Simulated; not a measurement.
**3 layers of TiSe2, started at antiparallel, no shift (TiSe2 octahedral (1T); facing Se atop Se, which symmetry holds and which is mostly a maximum against sliding)**

Level of theory: PBE+D3(BJ) (plane waves to 420 eV, PAW). Spin–orbit coupling is left out; the runs are not spin-polarised. Its k-point mesh 15×15×1, Fermi–Dirac width 0.05 eV. A dipole correction is on.

The gap between facing atomic planes comes out as 3.41, 3.41 Å, the step of the vacuum level across the stack (top less bottom) is 0.00 eV and the work functions of the lower and upper faces is 5.34 and 5.34 eV.

```xyz
9
Lattice="3.4830 0.0000 0.0000 -1.7415 3.0163 0.0000 0.0000 0.0000 33.5000" Properties=species:S:1:pos:R:3 pbc="T T T"
Se     1.7415     1.0054     8.6631
Ti     0.0000     0.0000    10.2345
Se     0.0000     2.0109    11.7841
Se     0.0000     2.0109    15.1940
Ti     0.0000     0.0000    16.7500
Se     1.7415     1.0054    18.3060
Se     1.7415     1.0054    21.7159
Ti     0.0000     0.0000    23.2655
Se     0.0000     2.0109    24.8369
```
